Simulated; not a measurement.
Structures of equal composition on the (100) surface of rock-salt TaC: a layer of Ta, one atom over each C; a layer of Ta, one atom over each Ta. The slabs share one bottom face, and each structure is named by its start. These are constructed structures in small cells; real faces may alloy, dewet or reconstruct in larger ones, and not all known structures of the face are among them. Slabs of about 14 Å with all that they carry, Fermi-Dirac smearing of 0.1 eV. Bottom of the slabs: a bare face, its two planes held. Relaxed from the named starts with such symmetry as they have, on meshes of like density; energies extrapolated to zero smearing; no spin-orbit coupling, no U. Spin-polarised runs, if any, are marked in brackets, and their order is one that fits the cell; the others ran without spin.

Host crystal: rock-salt TaC, a metal or without a clear band gap (PBE).

Method: PBE (plane waves to 420 eV, PAW).

Question: Order them by energy per 1x1 cell (lowest first) at the level PBE.

Answer: a layer of Ta, one atom over each C (0.000 eV), a layer of Ta, one atom over each Ta (2.765 eV)
